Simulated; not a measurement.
Subject: the energy to part AlCl3 (C2/m) into free AlCl3 molecules, per molecule. Reaction: AlCl3 (C2/m) → AlCl3 (gas).

AlCl3 (C2/m), 8 atoms in the cell, k-point mesh 8×8×6 on the run's own vectors.
```yaml
crystal:
  lattice:
    - [2.97082, -5.14246, -0.00445]
    - [2.97082, 5.14246, -0.00445]
    - [-1.92100, 0.00000, 5.88781]
  atoms:
    - { symbol: Al, position: [0.83343, 0.16657, 0.00000] }
    - { symbol: Al, position: [0.16657, 0.83343, 0.00000] }
    - { symbol: Cl, position: [0.78433, 0.78433, 0.77237] }
    - { symbol: Cl, position: [0.21567, 0.21567, 0.22763] }
    - { symbol: Cl, position: [0.57327, 0.92995, 0.22571] }
    - { symbol: Cl, position: [0.42673, 0.07005, 0.77429] }
    - { symbol: Cl, position: [0.07005, 0.42673, 0.77429] }
    - { symbol: Cl, position: [0.92995, 0.57327, 0.22571] }
```

An isolated AlCl3 molecule (singlet) in a box of 14 × 15 × 12 Å.
```xyz
4

Al     0.0000     0.0000     0.0000
Cl     2.0802     0.0000     0.0000
Cl    -1.0401     1.8015     0.0000
Cl    -1.0401    -1.8015     0.0000
```

Computed with an electronic-structure code (plane waves, PAW), the program's default PAW set, cutoff 420 eV. The structures are at rest with PBE+D3(BJ); other levels are single points on them. HSE06 runs on coarser k-point meshes, mended by the PBE difference between the two meshes. Neutral cells; Fermi-Dirac smearing of at most 0.05 eV in the solids, energies taken to zero width. The lattices are those relaxed with PBE+D3(BJ), so at other levels the solids can be strained, which adds to the spread. A dispersion term (D3(BJ), or D4 for r2SCAN) was computed beside these levels and is taken off wherever the name lacks it. Nuclei at rest; no vibrational terms. Cells are local rest points, mostly with their start's symmetry.

**Question.** Predict the value from PBE.

**Answer.** 0.65 eV, for AlCl3 (C2/m) → AlCl3 (gas).

**Question.** List the value at the remaining levels and say how far they part.

**Answer.** 
```csv
Method,value (eV),less PBE
HSE06,0.73,0.08
```

The levels span 0.08 eV, from PBE (0.65) to HSE06 (0.73).

The program is a quantum-chemistry and plane-wave code.
